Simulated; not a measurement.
# SiC: response to strain

Consider SiC in the zinc blende structure (space group F-43m, No. 216).

SiC is modelled in the cubic space group F-43m (No. 216), the zinc blende structure, Pearson symbol cF8. Lattice parameters: a = b = c = 4.3569 Å, α = β = γ = 90.00°. Si on 4a has 4 C at 1.887 Å (tetrahedral). C on 4d sees 4 Si at 1.887 Å (tetrahedral). (Neighbours: up to the widest gap in distance over summed covalent radii, below 1.35, at either atom.)
(The calculation used a cell of 2 atoms; values per cell refer to that cell.)

Strains are applied to the cell and any free atomic positions relax.

All numbers come from PBEsol, spin-orbit coupling left out.

Notes on the quantities. energy relative to the base: free energy F.

```
change                    energy relative to the base  smallest direct gap  band gap  volume per atom
------------------------  ---------------------------  -------------------  --------  ---------------
base                                       0 meV/atom              4.45 eV   1.24 eV         10.34 Å³
isotropic strain −3.00 %                 +63 meV/atom              4.54 eV   1.16 eV          9.44 Å³
isotropic strain −2.00 %                 +27 meV/atom              4.52 eV   1.19 eV          9.73 Å³
isotropic strain −1.50 %                 +15 meV/atom              4.50 eV   1.20 eV          9.88 Å³
isotropic strain −1.00 %                +6.6 meV/atom              4.49 eV   1.22 eV         10.03 Å³
isotropic strain −0.50 %                +1.6 meV/atom              4.47 eV   1.23 eV         10.18 Å³
isotropic strain +0.50 %                +1.6 meV/atom              4.44 eV   1.26 eV         10.49 Å³
isotropic strain +1.00 %                +6.3 meV/atom              4.42 eV   1.27 eV         10.65 Å³
isotropic strain +1.50 %                          [?]              4.41 eV   1.28 eV         10.81 Å³
isotropic strain +2.50 %                 +37 meV/atom                  [?]   1.30 eV         11.13 Å³
```

Problem. Complete the table.

Solution. 
- isotropic strain +1.50 %, energy relative to the base: +14 meV/atom
- isotropic strain +2.50 %, smallest direct gap: 4.37 eV

Gaps are Kohn–Sham eigenvalue differences; semilocal functionals usually give less than the measured gap. No phonon test of stability was made.
